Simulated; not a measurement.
# MoTe2 (P-6m2, No. 187, a single layer with vacuum along c, 3 atoms in the cell; start mp-1023935; a measured phase of this formula has another space group): properties by level of theory

```json
[
 {"level (code)": "PBE", "equilibrium lattice constant a (Å)": "3.555"},
 {"level (code)": "PBEsol", "equilibrium lattice constant a (Å)": "3.491"},
 {"level (code)": "r²SCAN", "equilibrium lattice constant a (Å)": "3.560"},
 {"level (code)": "HSE06", "equilibrium lattice constant a (Å)": "3.512"}
]
```

Caveats: the relaxation could not lower the start's symmetry, so the cell can be a saddle point above a distorted one (PBE, PBEsol, r²SCAN, HSE06). The program's density-functional and Hartree–Fock values are scalar-relativistic unless marked +SOC, with PAW data made under PBE.

The computed numbers hold no vibrational or temperature effects.

A start named mp-… is a Materials Project structure, which need not be a measured phase.

The program is a first-principles code.
